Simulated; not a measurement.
Starting geometry of a relaxation of a model of amorphous Mg₁₀Si₁₀Te₃₀, as a machine-learned potential (CHGNet) left it. It is a model cell: composition and starting density were chosen by hand, and all elements were melted together.

```xyz
50
Lattice="11.6831 0.0000 0.0000 0.0000 11.6831 0.0000 0.0000 0.0000 11.6831" Properties=species:S:1:pos:R:3 pbc="T T T"
Mg     2.8902     0.0583     3.2440
Mg     2.8427     4.6029     0.1889
Mg     6.9603     1.5192     2.2721
Mg     1.9287    11.3000     7.9602
Mg     6.5253     3.0858     8.8445
Mg     3.3880     2.9237     6.0585
Mg    11.6482     6.9609     3.9127
Mg     2.7076     9.3962     0.3790
Mg    10.9983     2.8690     5.8959
Mg     1.7590     6.4347     7.6870
Si     7.4244    11.6359     6.1006
Si     5.8326     7.6510     2.5539
Si     7.7829     4.7868     4.4390
Si     7.3439     6.5288    10.4131
Si     6.8505     5.5111     2.3792
Si     6.5385     9.3864     1.0891
Si     8.4540     5.8166     0.6825
Si     9.6355     4.0634    11.3074
Si     6.9738     8.8448    10.5123
Si     7.1875     9.7080     7.4389
Te     8.7363    10.4411     1.8876
Te     8.5982     1.8588     7.3225
Te     8.0289     2.1057    11.2689
Te     5.1878     5.2877    10.1586
Te     0.2915     8.9638     6.8020
Te     8.8728    10.1165     9.3787
Te    11.6107     1.7368     8.9849
Te     3.1680     8.8351     6.7434
Te     4.1119     1.5999     8.5320
Te     1.3848     0.9895     5.4624
Te     1.0391    11.4043    10.7754
Te     1.7909     1.9929     1.2774
Te     9.3841    10.7112     4.7614
Te     5.0374     9.5692     8.9581
Te     9.0850     6.8306     5.2238
Te     1.9557     7.1320    10.5767
Te     3.3320     7.0911     2.4508
Te    10.0564     7.5951     1.5063
Te     4.8168    11.2617     1.0006
Te     5.1648     3.7019     1.7999
Te     2.0278     3.6274     9.0490
Te     5.4509     0.6698     4.6453
Te    11.1026     7.4548     9.1942
Te     6.4606     8.3780     4.9289
Te     1.2861     4.9072     5.3226
Te     5.9332     4.4491     6.1601
Te     1.4345     9.3118     2.9077
Te     9.1092     5.2907     8.9309
Te     0.0683     4.2149     1.1552
Te     9.2128     2.8191     3.6815
```

Calculation: PBE-D3(BJ), scalar-relativistic without spin-orbit coupling, PAW (unnamed code default set, large-core Te) (plane waves to 420 eV). Sampling: one k-point at (1/4, 1/4, 1/4); Fermi-Dirac width 0.05 eV; no spin polarisation. The cell may change its volume, not its shape.

Bonds are counted up to Mg-Mg 3.38 Å, Mg-Si 3.02 Å, Mg-Te 3.40 Å, Si-Si 2.62 Å, Si-Te 2.88 Å, Te-Te 3.31 Å.

Q: What does the relaxation do?

A: The energy falls by 121 meV/atom in 26 steps, and the largest force component goes from 1.00 to 0.016 eV/Å. The run converged. The volume changes by -6.0 %, to 1498.6 Å³ (the energy change holds a step of up to some meV/atom where a fresh plane-wave basis is taken at the new cell). Stress components of up to 0.5 GPa stay. Mean coordination at one set of cut-offs (metal atoms count anions alone where O, N, F or Cl are present): Mg 5.60 to 5.00, Si 3.90 to 4.00, Te 3.50 to 3.47.

Q: How do the atoms move (Å, apart from the cell's own change and a common shift)?

A: 
| atom | dx | dy | dz |
|---|---|---|---|
| Mg6 | 0.92 | -1.11 | -0.10 |
| Mg10 | 0.11 | 1.06 | -0.79 |
| Te28 | 0.33 | 0.80 | -0.89 |
| Te43 | -0.07 | 0.94 | 0.44 |
| Mg2 | 0.40 | -0.92 | -0.18 |
| Te44 | -0.54 | -0.38 | 0.75 |
| Te27 | 0.10 | 0.93 | -0.29 |
| Te42 | 0.55 | -0.42 | -0.51 |
| Te25 | -0.51 | 0.64 | 0.24 |
| Te36 | -0.06 | -0.16 | -0.79 |
| Te40 | -0.35 | 0.01 | 0.68 |
| Te35 | -0.25 | -0.13 | 0.70 |
| Mg7 | -0.63 | 0.27 | 0.23 |
| Te41 | 0.66 | 0.00 | -0.26 |
| Mg4 | -0.44 | 0.53 | 0.07 |
| Te33 | 0.28 | -0.48 | -0.32 |
| Te31 | -0.49 | -0.39 | 0.00 |
| Te38 | 0.33 | -0.48 | -0.20 |
| Te32 | -0.19 | -0.47 | -0.33 |
| Te45 | -0.01 | 0.54 | -0.22 |
| Te29 | 0.13 | -0.49 | 0.27 |
| Si17 | -0.16 | -0.23 | 0.44 |
| Te26 | -0.48 | 0.18 | 0.10 |
| Te34 | -0.27 | -0.44 | 0.06 |
| Mg9 | 0.33 | 0.39 | -0.03 |
| Si20 | -0.43 | 0.27 | 0.02 |
| Mg8 | -0.04 | -0.12 | -0.49 |
| Si15 | -0.23 | 0.06 | 0.43 |
| Si12 | -0.09 | 0.19 | 0.43 |
| Mg3 | 0.17 | 0.40 | -0.15 |
| Si11 | 0.37 | -0.15 | -0.22 |
| Te46 | -0.21 | -0.23 | 0.29 |
| Te22 | 0.27 | -0.32 | 0.05 |
| Te23 | 0.27 | -0.29 | -0.04 |
| Si13 | -0.15 | -0.06 | 0.36 |
| Si14 | 0.06 | -0.15 | 0.36 |
| Te30 | 0.24 | 0.22 | -0.20 |
| Te37 | 0.03 | 0.09 | -0.37 |
| Te48 | 0.15 | -0.04 | 0.34 |
| Mg5 | 0.35 | 0.07 | 0.08 |
| Si19 | -0.22 | -0.17 | 0.20 |
| Te47 | -0.10 | -0.20 | -0.25 |
| Te50 | 0.09 | 0.32 | 0.01 |
| Si18 | -0.06 | -0.07 | 0.29 |
| Mg1 | -0.03 | -0.27 | -0.07 |
| Si16 | -0.10 | 0.08 | 0.23 |
| Te39 | -0.20 | 0.02 | -0.15 |
| Te21 | 0.04 | 0.06 | -0.23 |
| Te49 | 0.17 | 0.10 | -0.05 |
| Te24 | -0.03 | 0.01 | 0.06 |
